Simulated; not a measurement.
CsCl-type TiOs was calculated with PBE (PAW).

Run with plane-wave cutoff 500 eV, no spin polarisation, scalar-relativistic PAW data made under PBE.

Computed at the level's own relaxed cell.

Task: Give the computed equilibrium volume per atom and lattice parameter a.

Result: 
* **equilibrium volume per atom**: 14.81 Å³/atom
* **lattice parameter a**: 3.094 Å

Spin–orbit coupling is not included.

Cost on a shared machine: roughly 30 core-seconds.
